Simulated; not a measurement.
**F interstitial in TiSi2 (Fddd)**

Calculation: PBE, PAW (plane waves to 420 eV). Set-up: 48-site cell; 4×5×4 shifted k-points; start: void with 4Si nearest; no Hubbard U; energies good to tenths of an eV; the relaxation kept the symmetry of the starting site; relaxed from one start, so a lower configuration may exist; flagged in the runs: a host that isn't quite at rest in this cell.

Neighbours after relaxation, in Å: of the F atom: Si 1.91, Si 1.91, Ti 2.45, Ti 2.45, Si 2.46, Si 2.46.

Formation energies E_f are those of the neutral cell. Chemical conditions: Si-rich (Δμ(F) = -3.91 eV, bounded by SiF4 molecule; only phases computed here count, gases as isolated molecules at 0 K); Ti-rich (Δμ(F) = -3.88 eV, bounded by TiSi (Pnma), SiF4 molecule; only phases computed here count, gases as isolated molecules at 0 K). Reference phases: F: F2 molecule in a box.

The name describes the start; the neighbours show where the added atom ended.

| charge | moment (μB) | largest move off a lattice site (Å) | E_f, Si-rich (eV) | E_f, Ti-rich (eV) |
|---|---|---|---|---|
| 0 | not spin-polarised | 0.60 | 5.46 | 5.43 |

Flagged in the runs: a host that isn't quite at rest in this cell.
